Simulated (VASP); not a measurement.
## BAs: transverse stress against strain

BAs (zinc blende, F-43m, 13.631 Å³/atom and stress up to 0.01 GPa in the relaxed cell, cube axes along x, y and z) under a strain ε along a cube axis (axis z), the other axes held. PBEsol in VASP (plane waves, PAW), 600 eV, 12×12×12 Γ-centred mesh, Gaussian smearing 0.05 eV; ions are relaxed, or left where forces stay under 0.02 eV/Å, within the symmetry of each cell. Stress is positive for a compressed cell.

Here s stands for strain and y for stress xx.

| strain (%) | stress xx (GPa) |
|---|---|
| -3.00 | ? |
| -1.50 | 1.18 |
| -1.00 | 0.77 |
| -0.50 | 0.37 |
| 0.00 | 0.00 |
| 0.50 | -0.36 |
| 1.00 | -0.69 |
| 1.50 | -1.01 |

Q: Using a straight line, estimate the missing y at s = -3.00 from the other rows, showing the fit.

A: Means: s 0, y 0.037. About the means, the sum of products is -5.1100 and the sum of squares of s is 7.0000; the slope is their ratio. Least squares gives y = 0.037 - 0.7300·s. Residuals (row less fit): 0.048, 0.003, -0.032, -0.037, -0.032, 0.003, 0.048; standard error 0.040 (degrees of freedom: 5). The slope gives the elastic constant C12 = 73 ± 2 GPa (± standard error of the fit, which holds the terms cut off). At the withheld row, y = 0.037 - 0.7300 × (-3.0) = 2.227 GPa. The calculation gives 2.53 GPa, 0.303 GPa above the prediction (8.6 % of the range of y in the table). The row lies outside the fitted rows, so this is an extrapolation. From the scatter of the fitted rows alone, a prediction at this place has a standard error of 0.063 GPa, so the miss is 4.8 times that.

A polynomial of degree 2 through the 12 other runs of the series gives 2.52 there, so most of the miss is curvature that the fit leaves out. Rows are the converged runs of the series near zero and its far end, less any whose ions stayed unrelaxed beside relaxed ones; series whose fitted rows scatter by over a few per cent of the range, as at a crossing or softening among them, aren't shown in this form. Most that stay on the fit to the last digits aren't either.
